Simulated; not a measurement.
Start from SnO (space group P4/nmm, No. 129; a = 3.7685 Å, c = 4.5571 Å; layered, stacked along the Cartesian z axis; relaxed with 0.1 eV smearing). Axes: x, y, z lie along a, b, c of the conventional cell.

Method: PBEsol-D3(BJ), PAW, cutoff 420 eV, no SOC.

The change: an isotropic linear strain of −1.20 %; the atoms relax in the strained cell.

**Question.** Predict the stress tensor and what it implies for the stiffness.

**Answer.** Stress of the strained cell less that of the base (GPa, compression positive):
```
    2.7     0.0     0.0
    0.0     2.7     0.0
    0.0     0.0     1.4
```

Then B = −ΔP/(ΔV/V₀) with ΔV/V₀ = -0.0356 gives secant stiffness values (nonlinear terms included at this strain): B (at held cell shape, above the free-shape value) ≈ 64 GPa.

At this level the unstrained SnO comes out metallic, its bands overlapping by about 0.5 eV, and its layers lie too close together; real SnO is a semiconductor. The stiffness belongs to this computed state. No phonon test of stability was made. All final runs are without spin polarisation.
